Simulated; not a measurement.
**Smallest direct gap on the k points sampled of CaO (model structure, started from the CsCl type, Pm-3m, No. 221, 2 atoms in the cell) at several levels of theory**

No measured value is used here.

```
level (code)           value (eV)  cell (Å³/atom)
---------------------  ----------  --------------
LDA                 2.91           12.05
PBE                 3.07           12.05
PBEsol              3.00           12.05
PBE-D3(BJ)          3.07           12.19
r²SCAN+rVV10         [?]           12.10
HSE06                [?]           12.05
PBE0                5.57           12.05
r²SCAN0             5.92           12.05
G0W0@PBEsol          [?]           12.05
```

Question: What belongs in the gaps?

Answer: 
- r²SCAN+rVV10, value (eV): 3.56
- HSE06, value (eV): 4.82
- G0W0@PBEsol, value (eV): 5.64 ± 0.003

At these levels the smallest gap is indirect and lower: LDA 2.61, PBE 2.77, PBEsol 2.69, PBE-D3(BJ) 2.77, r²SCAN+rVV10 3.25, HSE06 4.48, PBE0 5.22, r²SCAN0 5.58, G0W0@PBEsol 5.31 eV. Computed values are for a static lattice.  A ± on a computed value is a rough bar: the spread of its extrapolation, a floor set from checks against published values, or a statistical error. Values are at the PBEsol cell; PBEsol at the level's own relaxed cell; PBE-D3(BJ) at the level's own equilibrium cell; r²SCAN+rVV10 at the level's own relaxed cell. Cutoffs and k meshes differ between the levels. The program's density-functional and Hartree–Fock values are scalar-relativistic unless marked +SOC, with PAW data made under PBE.

A model structure was made by putting elements into a prototype or built by hand; it is no filed structure, need not be a known phase, and can be a saddle point held by its symmetry.
